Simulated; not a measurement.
Consider this model of molten Si24O36N8. The frame is taken from the liquid, at a set temperature of 3300 K (mean kinetic temperature of the stretch 3292 K), run with the CHGNet potential and a short-range wall. O and N atoms were pushed apart under 1.9 Å during the dynamics, to hinder bonds among them. The volume is set by the preparation, not predicted. It is a model cell: composition and starting density were chosen by hand, and all elements were melted together. The stretch lasted under a few ps.

```
CELL_PARAMETERS angstrom
      9.34439     0.00000     0.00000
      0.00000     9.34439     0.00000
      0.00000     0.00000     9.34439
ATOMIC_POSITIONS crystal
  Si 0.75864 0.05601 0.60334
  Si 0.29658 0.56589 0.91064
  Si 0.75057 0.76147 0.39560
  Si 0.23917 0.71300 0.22649
  Si 0.77123 0.66929 0.72680
  Si 0.57054 0.59883 0.20174
  Si 0.55900 0.79797 0.95729
  Si 0.53206 0.34835 0.02145
  Si 0.26711 0.69221 0.62583
  Si 0.77239 0.08850 0.92746
  Si 0.08976 0.05235 0.94173
  Si 0.70963 0.07960 0.33716
  Si 0.20310 0.94903 0.36509
  Si 0.79121 0.36149 0.17254
  Si 0.20528 0.98090 0.62953
  Si 0.31101 0.20284 0.13731
  Si 0.74830 0.37365 0.55110
  Si 0.04293 0.69098 0.96534
  Si 0.06425 0.35878 0.96073
  Si 0.96019 0.59349 0.26578
  Si 0.91519 0.88327 0.14284
  Si 0.28682 0.49247 0.37738
  Si 0.50519 0.29295 0.35343
  Si 0.44481 0.94547 0.70010
  O  0.44667 0.89274 0.85893
  O  0.92204 0.38270 0.51588
  O  0.67747 0.23479 0.94199
  O  0.24251 0.71375 0.03174
  O  0.89853 0.33602 0.02435
  O  0.19931 0.57008 0.50543
  O  0.05625 0.20608 0.85688
  O  0.48836 0.74280 0.09172
  O  0.23435 0.10971 0.33549
  O  0.17691 0.97494 0.79605
  O  0.39172 0.54477 0.24312
  O  0.65559 0.39086 0.39523
  O  0.71471 0.52346 0.67844
  O  0.11804 0.85071 0.22690
  O  0.90820 0.69110 0.40856
  O  0.21205 0.33423 0.07425
  O  0.32931 0.09255 0.61242
  O  0.13694 0.56958 0.26819
  O  0.43487 0.47569 0.94734
  O  0.34356 0.60827 0.74763
  O  0.08204 0.96354 0.49957
  O  0.61320 0.63668 0.35748
  O  0.75954 0.21277 0.25040
  O  0.65305 0.22161 0.60811
  O  0.04684 0.86883 0.97453
  O  0.84041 0.10685 0.45955
  O  0.53616 0.13495 0.38381
  O  0.32323 0.31447 0.36547
  O  0.88519 0.43984 0.28918
  O  0.92329 0.06956 0.03319
  O  0.24902 0.07069 0.03157
  O  0.81543 0.07054 0.76882
  O  0.33603 0.84812 0.29618
  O  0.64765 0.97645 0.99166
  O  0.70024 0.73056 0.87486
  O  0.94167 0.70556 0.81720
  N  0.66196 0.47301 0.12589
  N  0.12233 0.51222 0.89403
  N  0.31844 0.86056 0.60665
  N  0.61674 0.94939 0.63806
  N  0.47447 0.27498 0.16831
  N  0.89908 0.67408 0.12318
  N  0.73359 0.79094 0.60105
  N  0.76956 0.90512 0.28447
```

Computed with PBE, scalar-relativistic without spin-orbit coupling (plane waves to 420 eV, PAW). Sampling: the zone centre alone; Fermi-Dirac width 0.1 eV; no spin polarisation.

Question: What static pressure (without the ions' kinetic part) does the frame have on this sampling and cutoff?

Answer: 5.61 GPa

Question: Which atoms bear the largest forces, and how large is the r.m.s. force component?

Answer: N63 (9.94 eV/Å along [0.33, -0.90, -0.28]), Si7 (9.85 eV/Å along [0.55, 0.67, -0.49]), Si15 (8.21 eV/Å along [-0.81, 0.56, 0.14]), O51 (6.48 eV/Å along [0.43, -0.90, 0.01]), Si8 (6.21 eV/Å along [0.96, 0.14, -0.25]), O32 (6.19 eV/Å along [0.21, -0.62, 0.75]), Si5 (5.72 eV/Å along [0.62, 0.43, 0.65]), O46 (5.56 eV/Å along [0.49, 0.79, 0.36]). The r.m.s. component is 2.40 eV/Å.
